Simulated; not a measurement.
Starting geometry of a relaxation of a model of amorphous Hf37O74 on monolayer 1H MoS2 (0001), as a machine-learned potential (CHGNet) left it. It is a model cell: composition and starting density were chosen by hand.

```
CELL_PARAMETERS angstrom
      9.55396     0.00000     0.00000
      0.00000    11.03196     0.00000
      0.00000     0.00000    21.53734
ATOMIC_POSITIONS crystal
  Mo 0.99976 0.16553 0.08263
  Mo 0.16600 0.41584 0.08258
  Mo 0.99869 0.66566 0.08301
  Mo 0.16620 0.91544 0.08386
  Mo 0.33354 0.16535 0.08347
  Mo 0.49994 0.41601 0.08454
  Mo 0.33302 0.66606 0.08387
  Mo 0.50074 0.91588 0.08371
  Mo 0.66686 0.16608 0.08282
  Mo 0.83211 0.41568 0.08309
  Mo 0.66588 0.66594 0.08481
  Mo 0.83296 0.91597 0.08315
  S  0.16681 0.08044 0.01087
  S  0.99881 0.33259 0.00944
  S  0.16634 0.58375 0.00954
  S  0.00002 0.83266 0.00986
  S  0.50032 0.08231 0.01047
  S  0.33510 0.33240 0.01097
  S  0.50024 0.58236 0.01205
  S  0.33375 0.83358 0.01157
  S  0.83277 0.08209 0.00991
  S  0.66509 0.33335 0.01080
  S  0.82964 0.58300 0.01103
  S  0.66657 0.83150 0.01117
  S  0.16592 0.08217 0.15602
  S  0.99902 0.33223 0.15485
  S  0.16529 0.58210 0.15521
  S  0.99887 0.83220 0.15607
  S  0.50137 0.08234 0.15517
  S  0.33169 0.33262 0.15630
  S  0.49898 0.58291 0.15764
  S  0.33282 0.83236 0.15687
  S  0.83370 0.08269 0.15545
  S  0.66687 0.33213 0.15621
  S  0.83369 0.58154 0.15657
  S  0.66738 0.83345 0.15656
  Hf 0.78821 0.56970 0.83290
  Hf 0.52545 0.10246 0.69575
  Hf 0.67269 0.38793 0.60461
  Hf 0.95430 0.59891 0.33613
  Hf 0.39838 0.56078 0.82256
  Hf 0.14949 0.59972 0.48374
  Hf 0.89540 0.90448 0.33128
  Hf 0.67071 0.14595 0.46740
  Hf 0.36574 0.35255 0.67595
  Hf 0.72384 0.27190 0.78521
  Hf 0.87461 0.16565 0.59418
  Hf 0.22934 0.41403 0.32615
  Hf 0.05862 0.85995 0.59972
  Hf 0.11014 0.68957 0.86732
  Hf 0.96766 0.40686 0.69723
  Hf 0.92349 0.24631 0.34106
  Hf 0.77646 0.85978 0.81753
  Hf 0.65450 0.92078 0.57931
  Hf 0.79486 0.70697 0.67750
  Hf 0.51022 0.96983 0.33436
  Hf 0.11071 0.04112 0.84706
  Hf 0.37073 0.23318 0.84018
  Hf 0.25359 0.75776 0.32958
  Hf 0.53893 0.27084 0.34230
  Hf 0.34303 0.08285 0.55573
  Hf 0.77327 0.46073 0.44204
  Hf 0.60658 0.59955 0.32111
  Hf 0.99530 0.03346 0.46892
  Hf 0.40105 0.82355 0.68252
  Hf 0.39353 0.87193 0.83141
  Hf 0.14405 0.30903 0.47006
  Hf 0.19858 0.60519 0.69570
  Hf 0.05867 0.35981 0.85468
  Hf 0.46512 0.72495 0.45117
  Hf 0.51954 0.61670 0.58242
  Hf 0.22672 0.11893 0.33262
  Hf 0.90892 0.05109 0.72789
  O  0.59256 0.54324 0.85317
  O  0.95111 0.59607 0.42913
  O  0.70161 0.94520 0.30811
  O  0.16114 0.86400 0.85017
  O  0.87483 0.27825 0.84848
  O  0.36610 0.61385 0.51458
  O  0.56918 0.26808 0.84667
  O  0.00792 0.42707 0.31465
  O  0.29881 0.41116 0.85658
  O  0.57831 0.76966 0.52885
  O  0.73501 0.69022 0.76892
  O  0.15955 0.20828 0.87966
  O  0.15677 0.62531 0.78666
  O  0.81006 0.02258 0.52714
  O  0.04242 0.77650 0.31388
  O  0.36375 0.65661 0.64139
  O  0.69760 0.24126 0.54914
  O  0.53321 0.03769 0.52067
  O  0.89513 0.73901 0.86177
  O  0.19542 0.59050 0.30317
  O  0.98815 0.03413 0.63982
  O  0.73576 0.24955 0.30799
  O  0.13406 0.25364 0.29054
  O  0.17957 0.80716 0.67183
  O  0.47963 0.88207 0.41268
  O  0.98477 0.52709 0.87679
  O  0.88284 0.35132 0.61590
  O  0.17147 0.43387 0.66060
  O  0.99610 0.06170 0.31451
  O  0.58937 0.87240 0.85482
  O  0.30792 0.22836 0.50962
  O  0.59598 0.60807 0.41339
  O  0.40337 0.73294 0.76592
  O  0.76695 0.48808 0.34994
  O  0.55252 0.10786 0.39394
  O  0.33971 0.04708 0.85458
  O  0.84804 0.81951 0.60374
  O  0.97673 0.59984 0.68412
  O  0.11248 0.44671 0.52568
  O  0.36851 0.18234 0.63360
  O  0.47109 0.44421 0.31208
  O  0.93632 0.89080 0.41997
  O  0.68988 0.09393 0.76217
  O  0.32651 0.27128 0.37461
  O  0.28589 0.93985 0.31862
  O  0.13475 0.12557 0.41799
  O  0.44988 0.96571 0.62484
  O  0.88425 0.23024 0.71271
  O  0.01062 0.19162 0.52628
  O  0.25624 0.72061 0.41849
  O  0.59897 0.29668 0.68914
  O  0.08743 0.72133 0.54588
  O  0.63412 0.31951 0.42817
  O  0.84224 0.87595 0.72741
  O  0.81027 0.44850 0.76416
  O  0.43246 0.13164 0.29361
  O  0.46315 0.73452 0.31279
  O  0.43489 0.96051 0.74572
  O  0.46410 0.43455 0.60490
  O  0.69310 0.56161 0.64274
  O  0.90239 0.00145 0.83320
  O  0.78478 0.70132 0.30809
  O  0.32494 0.69203 0.88056
  O  0.16285 0.97511 0.53861
  O  0.93466 0.33893 0.42615
  O  0.59845 0.78127 0.64935
  O  0.84518 0.12317 0.41640
  O  0.37167 0.49656 0.73549
  O  0.70134 0.06033 0.64119
  O  0.10520 0.06657 0.75992
  O  0.20403 0.45966 0.41447
  O  0.67733 0.50002 0.52642
  O  0.09247 0.36352 0.76796
  O  0.38047 0.22410 0.74999
```

These are PBE, scalar-relativistic without spin-orbit coupling (plane waves to 420 eV, PAW) values and carry that method's errors. Sampling: the zone centre alone; Fermi-Dirac width 0.05 eV; no spin polarisation. The cell is held.

Neighbours within Mo-Mo 3.04 Å, Mo-S 2.67 Å, Mo-Hf 3.19 Å, Mo-O 2.42 Å, S-S 2.46 Å, S-Hf 2.83 Å, S-O 2.05 Å, Hf-Hf 3.34 Å, Hf-O 2.72 Å, O-O 1.58 Å count as bonded.

Task: What does the relaxation do?

Result: The energy falls by 8 meV/atom in 14 steps, and the largest force component goes from 0.59 to 0.020 eV/Å. Self-consistency was reached. Stress components of up to 1.8 GPa stay. Mean coordination at one set of cut-offs (Hf counts O alone; crystal and film together): S 3.00 to 3.00, Hf 5.78 to 5.84, O 2.89 to 2.92.

Task: Which 12 atoms move most, and how (Å, apart from the cell's own change and a common shift)?

Result: 
```tsv
atom	dx	dy	dz
O135	-0.14	-0.50	-0.58
O96	0.56	0.20	-0.45
O115	0.46	0.13	0.11
O76	0.02	-0.28	0.40
O119	-0.23	0.39	-0.14
Hf43	0.10	0.37	0.25
O98	-0.30	0.23	0.24
O102	0.04	0.32	-0.14
O88	-0.29	0.10	0.04
O130	-0.11	0.05	0.25
O138	-0.17	0.04	0.21
O93	-0.23	0.07	-0.10
```
